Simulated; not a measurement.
The reference is TiC in the rock salt structure (space group Fm-3m, No. 225; a = 4.333 Å; relaxed with 0.1 eV smearing). Axes: x, y, z lie along the cube axes.

The values are results of Kohn–Sham DFT with the PBE functional, run with PAW and 420 eV plane waves, spin-orbit coupling left out, not measurements.

One change was made to it. Results:

The energy goes up by 12 meV/atom; the pressure goes from zero to -9.2 GPa; the space group stays Fm-3m (No. 225).

Q: Name the change that was made.
A. isotropic strain +1.33 %
B. isotropic strain −5.76 %
C. biaxial strain −2.80 %, plane normal [110]

A: A, isotropic strain +1.33 %. For comparison, the energy relative to the base in the other runs: isotropic strain −5.76 % gives +0.283 eV/atom; isotropic strain +1.45 % gives +14 meV/atom; biaxial strain −2.80 %, plane normal [110], with the cell relaxed along the normal, gives +29 meV/atom.

No symmetry-breaking start was tried, so stability is untested. No spin polarisation for TiC.
